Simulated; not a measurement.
Results of r²SCAN (PAW) for cubic perovskite CsCdF3.

Settings: plane-wave cutoff 560 eV, 8×8×8 k mesh, Fermi–Dirac smearing 0.01 eV, scalar-relativistic PAW data made under PBE.

Computed at the level's own relaxed cell.

**Question.** Give the computed band gap, equilibrium lattice constant a and bulk modulus.

**Answer.** 
- band gap: 4.15 eV
- equilibrium lattice constant a: 4.476 Å
- bulk modulus: 65.2 GPa

Note: the relaxation could not lower the start's symmetry, so the cell can be a saddle point above a distorted one.

Spin–orbit coupling is not included.

Computed values are for the static lattice.
